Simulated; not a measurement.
# AlB2-type NbB₂

The numbers are results of PBE (PAW), not measurements.

Settings: plane-wave cutoff 500 eV, no spin polarisation, scalar-relativistic PAW data made under PBE.

Cell (relaxed at this level):

Space group P6/mmm (No. 191); a = 3.1099 Å, b = 3.1099 Å, c = 3.3249 Å, α = 90.00°, β = 90.00°, γ = 120.00°

```
atom  site  symmetry       x       y       z
----  ----  --------  ------  ------  ------
Nb      1a     6/mmm  0.0000  0.0000  0.0000
B       2d      -6m2  0.3333  0.6667  0.5000
```

```
Item                               Result
---------------------------  ------------
equilibrium volume per atom  9.28 Å³/atom
lattice constant a                3.110 Å
c axis length                     3.325 Å
```

Static lattice: no zero-point or thermal effects.

It cost roughly 40 core-seconds of CPU time.

The program is a quantum-chemistry and plane-wave code.
